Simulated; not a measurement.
Start of a relaxation of (Li,Na)NbO3 alloy cell LiNa3Nb4O12 (LiNbO3 type start), prepared with a machine-learned potential:

```
CELL_PARAMETERS angstrom
     -0.00044    -6.34990    -4.70132
     -5.49939     3.17457    -4.70132
      5.49749     3.17398    -4.69949
ATOMIC_POSITIONS crystal
  Na 0.76497 0.76038 0.26552
  Na 0.76542 0.26463 0.76245
  Li 0.29477 0.79465 0.79136
  Na 0.26168 0.26731 0.26368
  Na 0.26038 0.26497 0.76552
  Li 0.29465 0.79477 0.29136
  Na 0.76463 0.26542 0.26245
  Na 0.76731 0.76168 0.76368
  Nb 0.49555 0.50337 0.00244
  Nb 0.50080 0.00166 0.50388
  Nb 0.99954 0.50152 0.49496
  Nb 0.00583 0.99436 0.00124
  Nb 0.00337 0.99555 0.50244
  Nb 0.00152 0.49954 0.99496
  Nb 0.50166 0.00080 0.00388
  Nb 0.49436 0.50583 0.50124
  O  0.73490 0.01758 0.44456
  O  0.73156 0.51934 0.94582
  O  0.23927 0.01233 0.93571
  O  0.23338 0.52364 0.43740
  O  0.93965 0.73512 0.51309
  O  0.94967 0.23001 0.01538
  O  0.43539 0.73775 0.02715
  O  0.44268 0.23622 0.52380
  O  0.03443 0.93755 0.23492
  O  0.01282 0.44378 0.73105
  O  0.51820 0.93775 0.73862
  O  0.51391 0.44343 0.23538
  O  0.01934 0.23156 0.44582
  O  0.02364 0.73338 0.93740
  O  0.51758 0.23490 0.94456
  O  0.51233 0.73927 0.43571
  O  0.23775 0.93539 0.52715
  O  0.23512 0.43965 0.01309
  O  0.73622 0.94268 0.02380
  O  0.73001 0.44967 0.51538
  O  0.94343 0.01391 0.73538
  O  0.94378 0.51282 0.23105
  O  0.43775 0.01820 0.23862
  O  0.43755 0.53443 0.73492
```

All values below come from PBE (plane waves to 420 eV, PAW). No spin–orbit coupling; the runs are not spin-polarised. Its k-point mesh 3×3×3, Fermi–Dirac width 0.01 eV.

Held fixed: nothing of the cell; free forces relaxed under 0.03 eV/Å.

Q: What does it relax into, and how much energy is released?

A: The energy falls by 0.169 eV, and the end has space group Cc, which the start had and the run cannot lower.

```
CELL_PARAMETERS angstrom
     -0.01909    -6.34363    -4.66652
     -5.50329     3.15529    -4.66652
      5.48451     3.16648    -4.63701
ATOMIC_POSITIONS crystal
  Na 0.76261 0.75608 0.26011
  Na 0.76246 0.26152 0.75945
  Li 0.30836 0.78727 0.78535
  Na 0.25519 0.26436 0.26138
  Na 0.25608 0.26261 0.76011
  Li 0.28727 0.80836 0.28535
  Na 0.76152 0.26246 0.25945
  Na 0.76436 0.75519 0.76138
  Nb 0.49483 0.50401 0.00349
  Nb 0.50296 0.00309 0.50277
  Nb 0.99884 0.50098 0.49655
  Nb 0.00820 0.99431 0.00078
  Nb 0.00401 0.99483 0.50349
  Nb 0.00098 0.49884 0.99655
  Nb 0.50309 0.00296 0.00277
  Nb 0.49431 0.50820 0.50078
  O  0.73485 0.01630 0.44496
  O  0.73017 0.51595 0.95138
  O  0.23937 0.00992 0.93527
  O  0.23178 0.51640 0.44556
  O  0.94317 0.73429 0.51294
  O  0.95437 0.22825 0.01702
  O  0.44108 0.73813 0.02585
  O  0.44954 0.23587 0.52548
  O  0.03817 0.94062 0.23462
  O  0.00942 0.44603 0.73302
  O  0.52075 0.93909 0.73704
  O  0.51282 0.44542 0.23538
  O  0.01595 0.23017 0.45138
  O  0.01640 0.73178 0.94556
  O  0.51630 0.23485 0.94496
  O  0.50992 0.73937 0.43527
  O  0.23813 0.94108 0.52585
  O  0.23429 0.44317 0.01294
  O  0.73587 0.94954 0.02548
  O  0.72825 0.45437 0.51702
  O  0.94542 0.01282 0.73538
  O  0.94603 0.50942 0.23302
  O  0.43909 0.02075 0.23704
  O  0.44062 0.53817 0.73462
```
